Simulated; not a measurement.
MgCO₃ (R-3c, No. 167) was calculated with LDA (PAW).

Settings: plane-wave cutoff 520 eV, 10×10×10 k mesh, Fermi–Dirac smearing 0.01 eV, scalar-relativistic PAW data made under PBE.

Computed at the level's own relaxed cell.

Question: Give the computed band gap, lattice parameter a, direct gap at Γ and bulk modulus.

Answer: 
band gap: 5.04 eV (on the SCF k mesh)
lattice parameter a: 4.598 Å
direct gap at Γ: 5.75 eV
bulk modulus: 121 GPa

Note: the bulk modulus is −V dP/dV from two relaxed cells at ±2 % in volume.

Computing time: around 2.4 core-minutes (rough).
